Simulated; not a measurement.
Consider S vacancy in CaS (Fm-3m), neutral cell. All values below come from PBE, PAW (plane waves to 420 eV).

Settings: 64 host sites, the relaxed PBE lattice, the Γ point alone, smearing 0.01 eV, spin-restricted, no image-charge correction. No zero-point or tunnelling terms. The charge state is imposed; whether it is stable for some Fermi level was not computed. Forms of the defect that were not tried may lie lower.

Barriers: single points on a 2×2×2 k-point mesh shifted by half a step at the bands' geometries (they differ from the bands' own by up to 0.33 eV, and are uncertain by about as much).

The step: one S atom jumps into the vacancy from a nearby S site; the atom moves 4.03 Å along (0.00, 0.50, 0.50) of the unit cell; the moving atom starts with neighbours 6 Ca at 2.85 Å and ends with 6 Ca at 2.85 Å.

Task: Estimate the migration barrier of this step that PBE, PAW returns for this input.

Result: 3.01 eV, the same both ways. At the saddle the moving atom has neighbours 2 Ca at 2.48 Å. The program found a first-order saddle point.
